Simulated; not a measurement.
The structure below was relaxed with PBEsol, no SOC.

```
CELL_PARAMETERS angstrom
      5.02227     0.00000     0.00000
     -2.51113     4.34941     0.00000
      0.00000     0.00000     5.98806
ATOMIC_POSITIONS crystal
  Sn 0.33333 0.66667 0.94056
  Sn 0.66667 0.33333 0.44056
  Se 0.33333 0.66667 0.43424
  Se 0.66667 0.33333 0.93424
```

**Question.** Find the space group and the Wyckoff positions.

**Answer.** Space group P6₃mc (No. 186); a = b = 5.022 Å, c = 5.988 Å, α = β = 90.00°, γ = 120.00°

| atom | site | symmetry | x | y | z |
|---|---|---|---|---|---|
| Sn | 2b | 3m. | 0.6667 | 0.3333 | 0.4406 |
| Se | 2b | 3m. | 0.3333 | 0.6667 | 0.4342 |

**Question.** Describe the coordination.

**Answer.** The crystal has 4 atoms in its conventional cell. Cell: a = b = 5.022 Å, c = 5.988 Å, α = β = 90.00°, γ = 120.00°. Sn is coordinated by 5 Se at 2.900–3.032 Å (trigonal bipyramidal). Se is surrounded by 5 Sn at 2.900–3.032 Å (trigonal bipyramidal). (Neighbours: up to the widest gap in distance over summed covalent radii, below 1.35, at either atom; cation-cation contacts left out.)

A substituted structure is a hypothetical phase: it was relaxed in the symmetry of its start and not tested for stability.
